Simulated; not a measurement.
An input (r2SCAN/PAW, without spin-orbit coupling, earlier PAW set):

Input:
```yaml
crystal:
  lattice:
    - [0, 3.1698383199, 3.1698383199]
    - [3.1698383199, 0, 3.1698383199]
    - [3.1698383199, 3.1698383199, 0]
  atoms:
    - { symbol: Si, position: [0, 0, 0] }
    - { symbol: Mg, position: [0.25, 0.25, 0.25] }
    - { symbol: Mg, position: [0.75, 0.75, 0.75] }
basis: { ecutwfc: 500, ecutrho_ratio: 4, xc_grid: 4, fft_grid_basis: typed }
kpoints: { mp_grid: { grid: [9, 9, 9] } }
hamiltonian:
  xc: r2scan
  dispersion: none
  pseudopotentials: { paw: { folder: ./paw }, kind: paw }
scf: { occupations: { method: fermi_dirac, width: 0.05 }, convergence: { dr2_threshold: 0.0000000003 } }
output: { forces: true, stress: true }
```

Question: Which symmetry and how many k-points will the program report, and about how many plane waves at Γ?

Answer: Space group Fm-3m (ITA 225) with 48 operations, k-points 35 of 729, and 1639 plane waves at Γ.

Whether these cells are dynamically stable was not tested. The cell is Mg2Si (space group Fm-3m, No. 225).
